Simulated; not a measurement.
Hg (R-3m, No. 166), treated with LDA (plane waves, PAW).

Run with plane-wave cutoff 520 eV, 20×20×20 k mesh, Fermi–Dirac smearing 0.05 eV, scalar-relativistic PAW data made under PBE.

Response to compression and expansion:

Shape and atoms are relaxed at each volume. At the largest volume the cell jumps to a much smaller c/a, so that row belongs to a different shape and its pressure doesn't continue the curve of the other four.

```tsv
V (Å³/atom)	P (GPa)	c (Å)	a (Å)
21.848	2.00	6.450	3.425
22.303	0.92	6.419	3.469
22.758	0.01	6.380	3.515
23.213	-0.72	6.330	3.564
23.668	-0.26	5.892	3.730
```

Note: the relaxation could not lower the start's symmetry, so the cell can be a saddle point above a distorted one.

The program is an electronic-structure code.
